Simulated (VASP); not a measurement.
# Na2S: energy against strain

Na2S (antifluorite, Fm-3m, 22.875 Å³/atom and stress up to 0.05 GPa in the relaxed cell, cube axes along x, y and z) under a strain ε along a cube axis (axis z), the other axes held. PBEsol in VASP (plane waves, PAW), 480 eV, 8×8×8 Γ-centred mesh, Gaussian smearing 0.05 eV; ions are relaxed, or left where forces stay under 0.02 eV/Å, within the symmetry of each cell.

Here s stands for strain and y for E less E0.

```
strain (%)  E less E0 (meV/atom)
----------  --------------------
-1.50                       1.18
-1.00                       0.58
-0.50                       0.19
0.00                        0.00
0.50                        0.01
1.00                        0.22
1.50                        0.62
3.00                           ?
```

Problem. Using a parabola, estimate the missing y at s = 3.00 from the other rows, showing the fit.

Solution. Least squares gives y = 0.000 - 0.1843·s + 0.4000·s². Residuals (row less fit): 0.004, -0.004, -0.002, 0.000, 0.002, 0.004, -0.004; standard error 0.004 (degrees of freedom: 4). The linear term is mostly an artefact of the basis: at a fixed cutoff the number of plane waves changes with the cell (Pulay stress), which favours larger cells and moves the minimum off the cell relaxed by its stress. Twice the quadratic coefficient over the volume, 2 × 0.4000 meV × 10⁴ × 0.1602 / 22.875 Å³, is the elastic constant C11 = 56.0 ± 0.3 GPa (± standard error of the fit, which holds the terms cut off). At the withheld row, y = 0.000 - 0.1843 × 3.0 + 0.4000 × 3.0² = 3.047 meV/atom. The calculation gives 2.96 meV/atom, 0.087 meV/atom below the prediction (2.9 % of the range of y in the table). The row lies outside the fitted rows, so this is an extrapolation. The scatter of the fitted rows lies at the last printed digit.

A polynomial of degree 3 through the 12 other runs of the series gives 2.96 there, so most of the miss is curvature that the fit leaves out. Rows are the converged runs of the series near zero and its far end, less any whose ions stayed unrelaxed beside relaxed ones; series whose fitted rows scatter by over a few per cent of the range, as at a crossing or softening among them, aren't shown in this form. Most that stay on the fit to the last digits aren't either.
